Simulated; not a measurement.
A bare Al wire along [110], 7 atoms a period, stretched and compressed along its axis from its relaxed period of 2.601 Å, atoms relaxed at each length.

Method: PBE (plane waves to 420 eV, PAW). Mesh 1×1×22. No spin polarisation. One-dimensional cell, images about 11 Å apart. An idealised model, cut from the bulk lattice. Symmetry and one short period hold its shape; lower forms weren't sought. Buckling under compression is shut out by symmetry and the short period. Energies are free energies at a Fermi–Dirac width of 0.05 eV, from the unstrained cell.

```tsv
strain (%)	energy (meV a period)	axial force (nN)
-3.0	+101	-4.47
-1.5	+23	-1.98
0.0	0	-0.01
+1.5	+19	+1.50
+3.0	?	?
+6.0	?	?
```

Fill in the missing entries.


- +6.0, energy (meV a period): +167
- +6.0, axial force (nN): +1.78
- +3.0, energy (meV a period): +68
- +3.0, axial force (nN): +2.31
